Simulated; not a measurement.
Terminations of the (100) surface of silicon, measured from the surface '2 pairs of surface atoms bonded, H on every dangling bond'. Atoms come from or go to: B: alpha boron, C: graphite, Cl: ½ Cl2(g), Ge: germanium, H: ½ H2(g), N: ½ N2(g), S: ⅛ S8(g), Si: silicon. ΔE is the energy of forming the row's surface from that one (negative: more stable at these reservoirs); the vacuum level's shift is aligned on the shared bottom. No zero-point or thermal terms. These are constructed structures in small cells; real faces may alloy, dewet or reconstruct in larger ones, and not all known structures of the face are among them. On the surface with Ge and no caps, all pairs tilt the same way; tilts that alternate along the row, which lie lower on bare Si and Ge (100), were not run here. Slabs of ten atomic layers besides the caps, thin enough that confinement widens their gaps over that of bulk silicon (0.61 eV at this level); Fermi-Dirac smearing of 0.025 eV. Bottom of the slabs: built like the top, H on every dangling bond, free. Relaxed from the named starts with such symmetry as they have, on meshes of like density; energies extrapolated to zero smearing; spin only where a row says so; no spin-orbit coupling, no U. Brackets mark spin-polarised runs, whose order is one that fits the cell. Where a second, spin-polarised start was run, the lower counts. A dash marks a value that is undefined for that row (no clear gap, or no work function of a gapped slab) or was not read reliably on its mesh.

All values below come from PBE (plane waves to 420 eV, PAW).

```
surface                                                                                                                                                             atoms added per 1x1  ΔE per 1x1 (eV)  slab gap (eV)  shift of the vacuum level (eV)  work function (eV)
-------------------------------------------------------------------------------------------------------------------------------------------------------  ------------------------------  ---------------  -------------  ------------------------------  ------------------
2 pairs of surface atoms bonded, Ge on one of 4 surface atoms, H on every dangling bond                                                                              +0.25 Ge, -0.25 Si             0.03           1.02                           -0.01                   –
2 pairs of surface atoms bonded, Cl on every dangling bond                                                                                                                  +1 Cl, -1 H            -1.54           0.95                            1.06                   –
2 pairs of surface atoms bonded, NH2 on every dangling bond                                                                                                                  +1 H, +1 N                …           0.88                           -1.04                   –
2 pairs of surface atoms bonded, H on a paired Si at depth 0.0 Å, Cl on the other 3 dangling bonds                                                                    +0.75 Cl, -0.75 H            -1.17           0.98                            0.91                   –
2 pairs of surface atoms bonded, H on every dangling bond                                                                                                                          none             0.00           1.04                            0.00                   –
2 pairs of surface atoms bonded, C on one of 4 atoms under the surface, H on every dangling bond (like top atoms buckled by 0.4 Å)                                    +0.25 C, -0.25 Si             0.34           0.78                            0.03                   –
2 pairs of surface atoms bonded, Ge on the surface atoms and those under them, no caps                                                                               +2 Ge, -1 H, -2 Si                …              –                            0.07                4.32
2 pairs of surface atoms bonded, Ge on one of 4 atoms of the third shell, H on every dangling bond                                                                   +0.25 Ge, -0.25 Si             0.03           1.02                            0.01                   –
2 pairs of surface atoms bonded, B on one of 4 atoms under the surface, Cl on every dangling bond [spin start, no net moment]                            +0.25 B, +1 Cl, -1 H, -0.25 Si            -1.26              –                            1.47                6.30
2 pairs of surface atoms bonded, Ge on all surface atoms, H on every dangling bond                                                                                         +1 Ge, -1 Si             0.14           0.95                           -0.03                   –
2 pairs of surface atoms bonded, SH on every dangling bond                                                                                                                         +1 S            -0.68           0.79                            0.44                   –
2 pairs of surface atoms bonded, one H, on a paired Si at depth 0.0 Å [spin, 1.0 μB a cell]                                                                                     -0.75 H             0.76              –                            0.20                   –
```

**Question.** Some entries are withheld; supply them.

**Answer.** 
- 2 pairs of surface atoms bonded, NH2 on every dangling bond, ΔE per 1x1 (eV): -1.06
- 2 pairs of surface atoms bonded, Ge on the surface atoms and those under them, no caps, ΔE per 1x1 (eV): 0.72
